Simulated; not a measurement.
```yaml
crystal:
  lattice:
    - [0.00000, 5.56592, 5.56592]
    - [5.56603, 0.00040, 5.56552]
    - [5.56603, 5.56552, 0.00040]
  atoms:
    - { symbol: Ge, position: [0.99992, 0.00000, 0.00000] }
    - { symbol: Si, position: [0.99984, 0.00016, 0.50016] }
    - { symbol: Si, position: [0.99984, 0.50016, 0.00016] }
    - { symbol: Ge, position: [0.99992, 0.50000, 0.50000] }
    - { symbol: Ge, position: [0.50008, 0.00000, 0.00000] }
    - { symbol: Ge, position: [0.50005, 0.99995, 0.49995] }
    - { symbol: Ge, position: [0.50005, 0.49995, 0.99995] }
    - { symbol: Ge, position: [0.50008, 0.50000, 0.50000] }
    - { symbol: Si, position: [0.12202, 0.12798, 0.12798] }
    - { symbol: Si, position: [0.12331, 0.12351, 0.62351] }
    - { symbol: Si, position: [0.12331, 0.62351, 0.12351] }
    - { symbol: Si, position: [0.12202, 0.62798, 0.62798] }
    - { symbol: Si, position: [0.62513, 0.12487, 0.12487] }
    - { symbol: Si, position: [0.62966, 0.12351, 0.62351] }
    - { symbol: Si, position: [0.62966, 0.62351, 0.12351] }
    - { symbol: Si, position: [0.62513, 0.62487, 0.62487] }
```

The mixing enthalpy is taken against the end members in the diamond type, relaxed in the same cell and mesh.

Values marked by level come from PBE (plane waves to 420 eV, PAW); HSE06 (plane waves to 420 eV, PAW). Geometries and values that name no level are of the first. No spin–orbit coupling; PBE gaps are too small against experiment. Its k-point mesh 4×4×4, Fermi–Dirac width 0.01 eV. HSE06 ran on meshes of its own (3×3×3); its edges and gaps are taken over the mesh and over extra points off it, mostly where PBE has its edges.

Task: Give the composition and order of this alloy cell, and its volume, bond lengths, mixing enthalpy and gap.

Result: A 16-atom cell of (Si,Ge) started in the diamond structure, site fractions Si 0.625, Ge 0.375, short-range order -0.60 in the first shell of the mixed sites (0 is random, a negative value favours unlike neighbours), space group Amm2 at the end, an ordered arrangement that its symmetry holds.
* **volume per atom**: 21.55 Å³
* **Ge–Si bonds**: 2.418 Å on average, from 2.409 to 2.430 (24)
* **Si–Si bonds**: 2.386 Å on average, from 2.379 to 2.392 (8)
* **mixing enthalpy per site of the mixed sublattice**: 20 meV
* **departure of the mean lattice parameter from Vegard's line**: -0.2 %
* **PBE gap over the mesh and listed points off it**: 0.50 eV
* **HSE06 gap (3×3×3 mesh)**: 1.05 eV
